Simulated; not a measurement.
# How far PBE and r2SCAN part for Si, x(Ge) = 0.5, 8 atoms, Pmm2

The reference is Si in the diamond structure (space group Fd-3m, No. 227; a = 5.4703 Å).

(Cell as relaxed with PBE.)

Levels (PAW): PBE (420 eV, scalar-relativistic without spin-orbit coupling); r2SCAN (500 eV, without spin-orbit coupling).

Each level relaxes its own structure.

```json
[
 {"base": "volume per atom", "PBE": "20.46 Å³", "r2SCAN": "20.17 Å³"},
 {"base": "lattice parameter a", "PBE": "5.470 Å", "r2SCAN": "5.444 Å"},
 {"base": "band gap", "PBE": "0.61 eV", "r2SCAN": "0.78 eV"}
]
```

Modification: Ge replaces 50.0 % of the Si, ordered in a cell of 8 atoms (starting symmetry Pmm2) and fully relaxed.

```tsv
quantity	PBE	r2SCAN
mixing energy (to 0.01 eV only: unlike meshes or grids)	+0.02 eV/atom	+0.01 eV/atom
shortest interatomic distance	2.373 Å	2.359 Å
```

The two mixing energies are too close to rank at this precision; PBE's shortest interatomic distance lies 0.014 Å above r2SCAN's (0.6 %). Neither level is exact; r2SCAN is the comparison here, not a measurement.

Each cell is one ordered arrangement of few atoms, which overstates ordering effects compared with a random alloy. No phonon test of stability was made. A zero or small gap of Ge can be the functional's error rather than a property of the material.
